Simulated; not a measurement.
Energy of HgO in a hypothetical tungsten carbide-type structure (space group No. 187) less that of cinnabar-type HgO (space group No. 152 or its mirror image, No. 154), by level of theory

No measured value is used here.

```csv
level (code),value (meV/atom)
PBE,293
PBEsol,___
PBE-D3(BJ),244
```

Question: Complete the blanks.

Answer: 
- PBEsol, value (meV/atom): 240

Density-functional levels without +SOC have no spin–orbit coupling. Each level is taken at its own relaxed cell. The program's density-functional and Hartree–Fock values are scalar-relativistic unless marked +SOC, with PAW data made under PBE.
